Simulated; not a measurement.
**Ag2O: pressure series**

The parent structure is Ag₂O (space group Pn-3m, No. 224; a = 4.707 Å).

Cell and atoms are relaxed at each pressure.

All numbers come from Kohn–Sham DFT with the PBEsol functional, run with PAW and 420 eV plane waves, spin-orbit coupling left out.

```csv
pressure (GPa),volume per atom (Å³/atom)
-2,17.804
-1,17.582
0,17.378
0.3,17.320
0.7,17.243
1.5,?
3,16.838
7.5,16.185
10,15.878
```

Q: Fit the third-order Birch–Murnaghan form P(V) = (3B₀/2)[(V₀/V)^(7/3) − (V₀/V)^(5/3)]·[1 + (3/4)(B₀′ − 4)((V₀/V)^(2/3) − 1)] (squares taken in P) to the rows shown and predict the withheld row.

A: Least squares on the printed values gives V₀ = 17.378 Å³/atom, B₀ = 87.8 GPa, B₀′ = 5.1; this predicts 17.096 Å³/atom, and the run gives 17.098 Å³/atom, 0.002 higher.

A case with no gap was solved on a k-mesh chosen for an insulator, which is coarse for it. Load acts through the strain it causes; cell and atoms are relaxed under it. Stability against distortions was not tested. No other phases were tried under pressure. No Hubbard U is applied, and correlation can decide whether such a compound is a metal. All final runs are without spin polarisation.
